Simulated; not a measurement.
zinc blende MgTe, (111) cell, strained to HgTe (MgTe held in this type, which need not be the stable form; held in plane at the lattice of HgTe): strain +2.17 and +2.17 % in plane, -1.70 % along the normal after relaxing.

```xyz
6
Lattice="4.7030 0.0000 0.0000 -2.3515 4.0730 0.0000 0.0000 0.0000 11.0838" Properties=species:S:1:pos:R:3 pbc="T T T"
Mg     0.0000     0.0000    -0.0260
Te     0.0000     0.0000     2.7969
Mg     0.0000     2.7153     3.6686
Te     0.0000     2.7153     6.4915
Mg     2.3515     1.3577     7.3632
Te     2.3515     1.3577    10.1861
```

Values marked by level come from PBE (plane waves to 420 eV, PAW); PBE with spin-orbit coupling (plane waves to 420 eV, PAW); HSE06 (plane waves to 420 eV, PAW); HSE06 with spin-orbit coupling (plane waves to 420 eV, PAW). Geometries and values that name no level are of the first. Values not marked SOC have no spin–orbit coupling. Its k-point mesh 9×9×3, Fermi–Dirac width 0.01 eV. HSE06 ran on meshes of its own (6×6×2); its edges and gaps are taken over the mesh and over extra points off it, mostly where PBE has its edges.

All levels ran on one geometry.

```
level       mesh  gap (eV)  valence edge over the mean potential (eV)  conduction edge (eV)
---------  -----  --------  -----------------------------------------  --------------------
PBE        9×9×3      2.07                                      -0.42                  1.65
HSE06      6×6×2      2.89                                      -0.94                  1.94
PBE+SOC    9×9×3      1.86                                      -0.21                  1.65
HSE06+SOC  6×6×2      2.66                                      -0.71                  1.95
```
